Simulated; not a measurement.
**zincblende CdTe (F-43m) under uniaxial stress along [001]**

Cell and atoms are relaxed with r2SCAN to each stress (compression positive); bands and masses by r2SCAN with spin-orbit coupling, rigid bands (plane waves, PAW). Strains are changes of length against the unloaded cell.

```yaml
crystal:
  lattice:
    - [0.00000, 3.27885, 3.27885]
    - [3.27885, 0.00000, 3.27885]
    - [3.27885, 3.27885, 0.00000]
  atoms:
    - { symbol: Cd, position: [0.00000, 0.00000, 0.00000] }
    - { symbol: Te, position: [0.25000, 0.25000, 0.25000] }
```

```csv
stress (GPa),strain [001] (%),strain [100] (%),gap (eV),mₑ* [001],mₑ* [100],mₕ* [001],mₕ* [100]
-2.00,7.07,-2.69,0.703,0.093,0.087,0.67,0.25
-1.00,3.77,-1.47,0.811,0.094,0.091,0.66,0.37
0,0,0,0.906,0.094,0.094,0.57,0.57
1.00,-4.93,2.04,0.847,0.093,0.095,0.24,0.55
2.00,-13.32,5.69,0.728,0.088,0.093,0.172,0.55
```

[001] is the direction of the load; [010] strains as [100]. Masses are conductivity masses at 300 K in electron masses.

From the two loads next to zero, find the Young modulus and the ratio of transverse to axial strain.

Between -1.00 and 1.00 GPa the strain along [001] changes by -8.70 % and that along [100] by 3.51 %. The modulus is 2.00/0.0870 = 23 GPa and the ratio of the strains 0.40 (r2SCAN, atoms relaxed). Along [001] C₁₁ = E(1 − ν)/((1 + ν)(1 − 2ν)) and C₁₂ = C₁₁ν/(1 − ν), which gives C₁₁ ≈ 51 GPa and C₁₂ ≈ 34 GPa.

Is the response still linear at the largest tension?

The modulus predicts 8.70 % at -2.00 GPa; the table has 7.07 %, so the crystal is stiffer there.

How fast does the gap move on either side of zero load?

Under tension, (0.811 − 0.906) eV over -1.00 GPa = 95 meV/GPa, or about -2.5 eV per unit strain; under compression, (0.847 − 0.906) eV over 1.00 GPa = -59 meV/GPa, or about 1.2 eV per unit strain. The two slopes part by 154 meV/GPa; gaps are resolved to about 0.01 eV, which allows 20 meV/GPa, so they differ, even in sign: the gap has a turning point near zero load.

Take the carrier density and the relaxation time as fixed, so that ρ ∝ m*. What gauge factor (Δρ/ρ)/ε follows for current along [001] at the loads next to zero?

holes at -1.00 GPa: (0.66/0.57 − 1)/0.0377 ≈ 4.2; holes at 1.00 GPa: (0.24/0.57 − 1)/-0.0493 ≈ 12. These are means over a finite load; the small-strain gauge factor differs, most where the load has already emptied the upper valleys or bands. Carriers and loads whose mass moves by under 12 % aren't resolved and aren't listed. The change of shape, which adds a term of order 1 to 2, and that of the scattering between valleys or bands are left out.

Masses are those of dilute carriers in rigid bands with one relaxation time, without polarons. Third decimals of gaps are kept for the arithmetic. Every relaxation keeps the zincblende phase (space group I-4m2 under this load), so a transition, a distortion that breaks the symmetry or fracture can't show.
